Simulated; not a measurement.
**Response to strain in TaRu**

The reference is TaRu in the CsCl type structure (space group Pm-3m, No. 221; relaxed with 0.1 eV smearing).

```
CELL_PARAMETERS angstrom
      3.14083     0.00000     0.00000
      0.00000     3.14083     0.00000
      0.00000     0.00000     3.14083
ATOMIC_POSITIONS crystal
  Ta 0.50000 0.50000 0.50000
  Ru 0.00000 0.00000 0.00000
```

Cartesian axes are those of the cell as printed.

Strains are applied to the cell and any free atomic positions relax.

Computed with an electronic-structure code, PBEsol, PAW, cutoff 420 eV, no spin-orbit coupling.

Candidates:
(a) uniaxial strain ε_zz = −2.81 %
(b) uniaxial strain ε_zz = −5.48 %
(c) uniaxial strain ε_zz = −0.42 %
(d) isotropic strain +0.88 %

Notes on the quantities. energy relative to the base: free energy F.

Task: Order them by energy relative to the base, highest first.

Result: (b) uniaxial strain ε_zz = −5.48 % (+39 meV/atom), (d) isotropic strain +0.88 % (+8.9 meV/atom), (a) uniaxial strain ε_zz = −2.81 % (+7.9 meV/atom), (c) uniaxial strain ε_zz = −0.42 % (+0.1 meV/atom)

The cubic reference is held by symmetry and is elastically unstable to a tetragonal distortion at this level: in (c) the compressive stress is larger across the strained axis (1.37 GPa) than along it (0.71 GPa), so C12 exceeds C11. Phonons were not computed. All final runs are without spin polarisation. An odd electron count without spin: TaRu.
